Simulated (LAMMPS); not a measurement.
Size effects in liquid Ni3Al (melted from the L1_2 crystal) at 1820 K and zero pressure.

All values are model results, not measurements: classical MD, pair style eam/alloy, file NiAlH_jea.eam.alloy, run in LAMMPS.

| atoms | volume | first peak of g(r), Al-Ni | D(Al) | D(Ni) | rough cost (core-seconds per simulated ps) |
|---|---|---|---|---|---|
| 108 | 13.371 ± 0.003 Å³/atom | 2.46 Å, height 3.2 | (3.7 ± 0.4) × 10^-5 cm²/s | (4.1 ± 0.1) × 10^-5 cm²/s | 0.09 |
| 256 | 13.393 ± 0.002 Å³/atom | 2.46 Å, height 3.3 | (5.1 ± 0.6) × 10^-5 cm²/s | (5.7 ± 0.7) × 10^-5 cm²/s | 0.22 |
| 4000 | 13.396 ± 0.001 Å³/atom | 2.48 Å, height 3.0 | (5.4 ± 0.2) × 10^-5 cm²/s | (6.07 ± 0.09) × 10^-5 cm²/s | 5 |
| 16384 | 13.3946 ± 0.0009 Å³/atom | 2.48 Å, height 3.0 | (5.70 ± 0.10) × 10^-5 cm²/s | (6.17 ± 0.08) × 10^-5 cm²/s | 22 |

Periodic images slow diffusion in small cells, by a term that falls as 1/L. The drop from 256 to 108 atoms is much steeper than this term alone gives, so the 108-atom values shouldn't be used to extrapolate in 1/L. The slightly higher g(r) peaks of the two small cells may be sampling noise, as few atoms are averaged. Costs are rough.

Errors of D are the spread over four groups of atoms in one short run; a floor of about 5 %, a picked value, is safer.

Uncertainties are statistical and leave out the potential's own error.
